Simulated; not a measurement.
LiAlO2 (R-3m, No. 166; structure not from a measured cell): properties by level of theory

```tsv
level (code)	lattice parameter a (Å)	lattice parameter c (Å)
LDA	(withheld)	(withheld)
PBE	2.826	14.351
PBEsol	(withheld)	14.189
PBE-D3(BJ)	2.799	(withheld)
PBE-D4	2.807	14.160
r²SCAN	(withheld)	14.162
```

Q: Complete the blanks.

A: 
- LDA, lattice parameter a (Å): 2.772
- LDA, lattice parameter c (Å): 13.944
- PBEsol, lattice parameter a (Å): 2.802
- PBE-D3(BJ), lattice parameter c (Å): 14.100
- r²SCAN, lattice parameter a (Å): 2.797

Caveats: the relaxation could not lower the start's symmetry, so the cell can be a saddle point above a distorted one (LDA, PBE, PBEsol, PBE-D3(BJ), PBE-D4, r²SCAN). The program's density-functional and Hartree–Fock values are scalar-relativistic unless marked +SOC, with PAW data made under PBE.

The computed numbers hold no vibrational or temperature effects.
